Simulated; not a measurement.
# BN, response to strain

Base system: BN in the zinc blende structure (space group F-43m, No. 216).

```yaml
crystal:
  lattice:
    - [0.00000, 1.80285, 1.80285]
    - [1.80285, 0.00000, 1.80285]
    - [1.80285, 1.80285, 0.00000]
  atoms:
    - { symbol: N, position: [0.75000, 0.75000, 0.75000] }
    - { symbol: B, position: [0.00000, 0.00000, 0.00000] }
```

Cartesian axes are those of the cell as printed.

Strains are applied to the cell and any free atomic positions relax; under biaxial strain the out-of-plane vector relaxes too.

The values are results of PBEsol, PAW, 420 eV (no spin-orbit coupling), not measurements.

Candidates:
(a) isotropic strain −2.79 %
(b) biaxial strain +1.78 %, plane normal [001], relaxed out of plane
(c) biaxial strain +1.84 %, plane normal [001], relaxed out of plane

Notes on the quantities. energy relative to the base: free energy F.

Q: Order them by energy relative to the base, highest first.

A: (a) isotropic strain −2.79 % (+53 meV/atom), (c) biaxial strain +1.84 %, plane normal [001], relaxed out of plane (+11 meV/atom), (b) biaxial strain +1.78 %, plane normal [001], relaxed out of plane (+10 meV/atom)

No phonon test of stability was made.
